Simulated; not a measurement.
Base system: PbTiO$_{3}$ (space group P4mm, No. 99; a = 3.843 Å, c = 4.486 Å).

All numbers come from DFT with r2SCAN, PAW potentials and a 500 eV plane-wave cutoff, no SOC, earlier PAW set.

For the base:

```
Property              Result
-------------------  -------
Smallest direct gap  3.16 eV
```

Modification: an isotropic linear strain of −5.06 %; the atoms relax in the strained cell.

Question: What does the calculation give for the smallest direct gap after the change?

Answer: The smallest direct gap shrinks by 0.217 eV (3.16 eV → 2.95 eV).

Question: What does the calculation give for the energy relative to the base after the change?

Answer: The energy goes up by 128 meV/atom.

Question: What happens to the largest internal atomic displacement?

Answer: The largest internal atomic displacement is 0.156 Å.

Spin-orbit coupling, missing from the scalar runs, can matter with Pb. Whether these cells are dynamically stable was not tested. The final runs are not spin-polarised.
